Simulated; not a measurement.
Reference: AuIn2 (Fm-3m), PBEsol, DFPT electron-phonon coupling, linearised Boltzmann equation (plane waves, PAW, scalar-relativistic); geometry: relaxed with this functional, without spin-orbit coupling.

```cif
data_Au4In8
_chemical_formula_sum 'In8 Au4'
_space_group_name_H-M_alt 'Fm-3m'
_space_group_IT_number 225
_space_group_name_Hall '-F 4 2 3'
_cell_length_a 6.54384
_cell_length_b 6.54384
_cell_length_c 6.54384
_cell_angle_alpha 90.000
_cell_angle_beta 90.000
_cell_angle_gamma 90.000
loop_
_atom_site_label
_atom_site_type_symbol
_atom_site_symmetry_multiplicity
_atom_site_Wyckoff_symbol
_atom_site_fract_x
_atom_site_fract_y
_atom_site_fract_z
_atom_site_occupancy
In1 In 8 c 0.25000 0.25000 0.25000 1
Au1 Au 4 a 0.00000 0.00000 0.00000 1
```
(The calculation used a cell of 3 atoms; values per cell refer to that cell.)

| Property | Result |
|---|---|
| resistivity at 300 K | 7.9 μΩ·cm |
| mean free path at 300 K | 15.5 nm |
| electron-phonon coupling λ | 0.39 |
| logarithmic mean phonon energy | 8.0 meV |

**Question.** Replace In by Ga on the same sites and relax. What happens?

**Answer.** AuGa$_{2}$ (Fm-3m): volume per atom 23.4 to 18.8 Å³; resistivity at 300 K rises (7.9 μΩ·cm to 9.9 μΩ·cm); mean free path at 300 K falls (15.5 nm to 11.3 nm); electron-phonon coupling λ rises (0.39 to 0.52); logarithmic mean phonon energy stays about the same (8.0 meV to 8.8 meV).

**Question.** Replace In by Al on the same sites and relax. What happens?

**Answer.** AuAl2 (Fm-3m): volume per atom 23.4 to 18.0 Å³; resistivity at 300 K falls (7.9 μΩ·cm to 6.0 μΩ·cm); mean free path at 300 K rises (15.5 nm to 18.6 nm); electron-phonon coupling λ falls (0.39 to 0.33); logarithmic mean phonon energy rises (8.0 meV to 18.2 meV).

Moves up to 12 % count as about the same. Metals; harmonic phonons alone scatter; means over directions. The mean free path is weighted by the current that each state carries. Halving the electron mesh moves these values by up to 8 %; q meshes are mostly untested. Some of the runs warned that the eigensolver left states short of its tolerance. Spin-orbit coupling is left out.

Formula and space group known from diffraction (Crystallography Open Database), not checked to be the room-temperature form: AuGa2 (Fm-3m), AuIn2 (Fm-3m). The missing spin-orbit coupling matters most for AuAl2 (Fm-3m), AuGa2 (Fm-3m), AuIn2 (Fm-3m).
